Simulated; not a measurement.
Polymorphs of WS2, r2SCAN+D4 with spin-orbit coupling, rigid bands; geometry: cell and atoms relaxed with r2SCAN, with a dispersion correction for WS2 (P6_3/mmc), WS2 (R3m).
- P6_3/mmc, primitive cell of 6: a = b = 3.172 Å, c = 12.551 Å, α = β = 90.00°, γ = 120.00°
- R3m, primitive cell of 3: a = b = c = 6.534 Å, α = β = γ = 28.11°

```json
[
 {"Space group": "P6_3/mmc", "volume per atom (Å³)": "18.2", "band gap": "___", "electron conductivity mass": "0.60 mₑ", "hole conductivity mass": "0.68 mₑ", "Seebeck coefficient, n-type 1e19 cm⁻³": "-386 μV/K"},
 {"Space group": "R3m", "volume per atom (Å³)": "18.2", "band gap": "1.07 eV", "electron conductivity mass": "0.58 mₑ", "hole conductivity mass": "0.68 mₑ", "Seebeck coefficient, n-type 1e19 cm⁻³": "-325 μV/K"}
]
```

Complete the blanks.


- P6_3/mmc, band gap: 1.12 eV

Masses are for dilute carriers at 300 K, harmonic means over directions unless an axis is named. Seebeck coefficients are for the stated density at 300 K, with one relaxation time for all states and whether or not that doping can be reached.

WS2 (R3m) is not the form stable at room temperature and pressure; it is a metastable, high-pressure, high- or low-temperature or hypothetical form.
